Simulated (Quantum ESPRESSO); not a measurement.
# Input and output of a self-consistent single point for In3Sb (Pm-3m, 4 atoms in the cell) (Quantum ESPRESSO)

Method of the run: PBEsol, GBRV 1.5 ultrasoft (PBESOL) pseudopotentials (plane waves; Quantum ESPRESSO 7.5).

Input as run:

```fortran
&control
   calculation = 'scf'
   prefix = 'run'
   outdir = './tmp/'
   pseudo_dir = './'
   tprnfor = .true.
   tstress = .true.
/
&system
   ibrav = 0
   nat = 4
   ntyp = 2
   ecutwfc = 40
   ecutrho = 200
   occupations = 'smearing'
   smearing = 'cold'
   degauss = 0.0073499
/
&electrons
   conv_thr = 1.0d-9
   mixing_beta = 0.5
/
ATOMIC_SPECIES
In   114.8180  in_pbesol_v1.4.uspp.F.UPF
Sb   121.7600  sb_pbesol_v1.4.uspp.F.UPF
ATOMIC_POSITIONS alat
In    0.5000000000    0.5000000000    0.0000000000
In    0.0000000000    0.5000000000    0.5000000000
In    0.5000000000    0.0000000000    0.5000000000
Sb    0.0000000000    0.0000000000    0.0000000000
K_POINTS automatic
6 6 6  0 0 0
CELL_PARAMETERS angstrom
   4.8369600000     0.0000000000     0.0000000000
   0.0000000000     4.8369600000     0.0000000000
   0.0000000000     0.0000000000     4.8369600000
```

Log, with long lists cut:

```
     Message from routine setup:
     using ibrav=0 with symmetry is DISCOURAGED, use correct ibrav instead
     G-vector sticks info
     --------------------
     sticks:   dense  smooth     PW     G-vecs:    dense   smooth      PW
     Sum        1321    1069    325                36377    26001    4337

     bravais-lattice index     =            0
     lattice parameter (alat)  =       9.1405  a.u.
     unit-cell volume          =     763.6847 (a.u.)^3
     number of atoms/cell      =            4
     number of atomic types    =            2
     number of electrons       =        54.00
     number of Kohn-Sham states=           32
     kinetic-energy cutoff     =      40.0000  Ry
     charge density cutoff     =     200.0000  Ry
     scf convergence threshold =      1.0E-09
     mixing beta               =       0.5000
     number of iterations used =            8  plain     mixing
     Exchange-correlation= SLA  PW   PSX  PSC
                           (   1   4  10   8   0   0   0)

     crystal axes: (cart. coord. in units of alat)
               a(1) = (   1.000000   0.000000   0.000000 )
               a(2) = (   0.000000   1.000000   0.000000 )
               a(3) = (   0.000000   0.000000   1.000000 )

     reciprocal axes: (cart. coord. in units 2 pi/alat)
               b(1) = (  1.000000  0.000000  0.000000 )
               b(2) = (  0.000000  1.000000  0.000000 )
               b(3) = (  0.000000  0.000000  1.000000 )

     ./in_pbesol_v1.4.uspp.F.UPF
     Pseudo is Ultrasoft + core correction, Zval = 13.0
     Using radial grid of  889 points,  6 beta functions with:
     Q(r) pseudized with  6 coefficients,  rinner =    1.400   1.400   1.400
                                                       1.400   1.400

     ./sb_pbesol_v1.4.uspp.F.UPF
     Pseudo is Ultrasoft + core correction, Zval = 15.0
     Using radial grid of  891 points,  6 beta functions with:
     Q(r) pseudized with  8 coefficients,  rinner =    1.350   1.350   1.350
                                                       1.350   1.350

     atomic species   valence    mass     pseudopotential
     In               13.00   114.81800     In( 1.00)
     Sb               15.00   121.76000     Sb( 1.00)

     48 Sym. Ops., with inversion, found

   Cartesian axes

     site n.     atom                  positions (alat units)
         1        In     tau(   1) = (   0.5000000   0.5000000   0.0000000  )
         2        In     tau(   2) = (   0.0000000   0.5000000   0.5000000  )
         3        In     tau(   3) = (   0.5000000   0.0000000   0.5000000  )
         4        Sb     tau(   4) = (   0.0000000   0.0000000   0.0000000  )

     number of k points=    20  Marzari-Vanderbilt smearing, width (Ry)=  0.0073
                       cart. coord. in units 2pi/alat
        k(    1) = (   0.0000000   0.0000000   0.0000000), wk =   0.0092593
        k(    2) = (   0.0000000   0.0000000   0.1666667), wk =   0.0555556
        k(    3) = (   0.0000000   0.0000000   0.3333333), wk =   0.0555556
   [... 17 lines left out ...]

     Dense  grid:    36377 G-vectors     FFT dimensions: (  45,  45,  45)

     Smooth grid:    26001 G-vectors     FFT dimensions: (  40,  40,  40)

     Initial potential from superposition of free atoms

     starting charge      48.5000, renormalised to      54.0000

     Self-consistent Calculation

     iteration #  1     ecut=    40.00 Ry     beta= 0.50
     Davidson diagonalization with overlap
     ethr =  1.00E-02,  avg # of iterations =  2.6

     total energy              =    -580.84240244 Ry
     estimated scf accuracy    <      11.66401005 Ry

     iteration #  2     ecut=    40.00 Ry     beta= 0.50
     Davidson diagonalization with overlap
     ethr =  1.00E-02,  avg # of iterations =  2.0

     total energy              =    -584.10906371 Ry
     estimated scf accuracy    <       0.30733586 Ry

     iteration #  3     ecut=    40.00 Ry     beta= 0.50
     Davidson diagonalization with overlap
     ethr =  5.69E-04,  avg # of iterations =  2.0

     total energy              =    -584.13919091 Ry
     estimated scf accuracy    <       0.02014982 Ry

   [... 5 blocks of this kind left out ...]

     iteration #  9     ecut=    40.00 Ry     beta= 0.50
     Davidson diagonalization with overlap
     ethr =  6.38E-11,  avg # of iterations =  3.0

     total energy              =    -584.14169497 Ry
     estimated scf accuracy    <          2.2E-09 Ry

     iteration # 10     ecut=    40.00 Ry     beta= 0.50
     Davidson diagonalization with overlap
     ethr =  4.08E-12,  avg # of iterations =  2.9

     End of self-consistent calculation

          k = 0.0000 0.0000 0.0000 (  3239 PWs)   bands (ev):

   -19.3627 -19.3627 -19.3625 -19.3625 -19.3625  -5.1313  -5.1298  -5.1298
    -5.1298  -4.9988  -4.9988  -4.8852  -4.8852  -4.8852  -4.8312  -4.8312
    -4.7509  -4.7227  -4.7227  -4.7227  -0.9974   4.0586   6.6001   6.6001
     6.6001   7.0550   7.0550  11.6687  11.6687  11.6688  13.2397  13.2397

          k = 0.0000 0.0000 0.1667 (  3239 PWs)   bands (ev):

   -19.3627 -19.3626 -19.3626 -19.3625 -19.3625  -5.1256  -5.1118  -5.1061
    -5.1061  -4.9960  -4.9832  -4.8890  -4.8877  -4.8877  -4.8454  -4.8307
    -4.7641  -4.7519  -4.7519  -4.7228  -0.8535   3.5607   5.6771   6.8029
     6.8029   7.1625   8.7951  11.1337  11.2196  11.2196  12.2501  12.9759

   [... 18 blocks of this kind left out ...]

     the Fermi energy is     9.3263 ev

!    total energy              =    -584.14169497 Ry
     estimated scf accuracy    <          2.9E-10 Ry
     smearing contrib. (-TS)   =       0.00000835 Ry
     internal energy E=F+TS    =    -584.14170332 Ry

     The total energy is F=E-TS. E is the sum of the following terms:
     one-electron contribution =    -204.31300775 Ry
     hartree contribution      =     142.14563853 Ry
     xc contribution           =    -155.57009947 Ry
     ewald contribution        =    -366.40423464 Ry

     convergence has been achieved in  10 iterations

     Forces acting on atoms (cartesian axes, Ry/au):

     atom    1 type  1   force =     0.00000000    0.00000000    0.00000000
   [... zero for the other atoms too ...]

     Total force =     0.000000     Total SCF correction =     0.000000

          total   stress  (Ry/bohr**3)                   (kbar)     P=      -33.63
  -0.00022864   0.00000000   0.00000000          -33.63        0.00        0.00
   0.00000000  -0.00022864   0.00000000            0.00      -33.63        0.00
   0.00000000   0.00000000  -0.00022864            0.00        0.00      -33.63

   JOB DONE.
```

The run converged in 10 iterations.

The starting cell comes from a database of computed structures (which also holds hypothetical and non-ambient phases and stackings), without a prior relaxation at this level. With a pressure of about -3 GPa the cell is away from its equilibrium volume at this level. The run gives no clean gap (levels at the Fermi energy touch, overlap or are partly filled at this smearing), which alone does not show that the compound is a metal.

Cost on one core of a shared machine: roughly 40 s.
